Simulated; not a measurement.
PBE against r2SCAN: ZnCu2SnS4, biaxial strain +1.23 %, plane normal [001], relaxed out of plane

Start from ZnCu2SnS4 (space group I-4, No. 82; a = 5.468 Å, c = 10.935 Å). Axes: x, y, z lie along a, b, c of the conventional cell.

(Cell as relaxed with PBE.)

Levels (PAW, earlier PAW set): PBE (420 eV, spin-orbit coupling left out); r2SCAN (500 eV, no SOC).

Each level relaxes its own structure.

```json
[
 {"base": "volume per atom", "PBE": "20.44 Å³", "r2SCAN": "19.83 Å³"},
 {"base": "lattice parameter a", "PBE": "5.468 Å", "r2SCAN": "5.414 Å"},
 {"base": "band gap", "PBE": "zero", "r2SCAN": "0.47 eV"}
]
```

Modification: biaxial strain +1.23 %, plane normal [001], relaxed out of plane (Cartesian); in-plane vectors clamped, the third vector and the atoms free.

```json
[
 {"quantity": "volume per atom", "PBE": "20.63 Å³", "r2SCAN": "…"},
 {"quantity": "band gap", "PBE": "zero", "r2SCAN": "…"},
 {"quantity": "pressure (mean of the normal stresses, compression positive)", "PBE": "-0.6 GPa", "r2SCAN": "…"},
 {"quantity": "energy relative to the base (free energy F)", "PBE": "+1.5 meV/atom", "r2SCAN": "…"}
]
```

Q: Given the PBE results, estimate those of r2SCAN.

A: 
- volume per atom, r2SCAN: 20.01 Å³
- band gap, r2SCAN: 0.42 eV
- pressure (mean of the normal stresses, compression positive), r2SCAN: -0.7 GPa
- energy relative to the base (free energy F), r2SCAN: +1.6 meV/atom

PBE's volume per atom lies 0.62 Å³ above r2SCAN's (3.1 %); they disagree on the band gap. Neither level is exact; r2SCAN is the comparison here, not a measurement.

Whether these cells are dynamically stable was not tested. The final runs are not spin-polarised. Gaps under 0.05 eV, about the width of the smearing, are given as zero. A zero or small gap of ZnCu2SnS4 can be the functional's error rather than a property of the material.
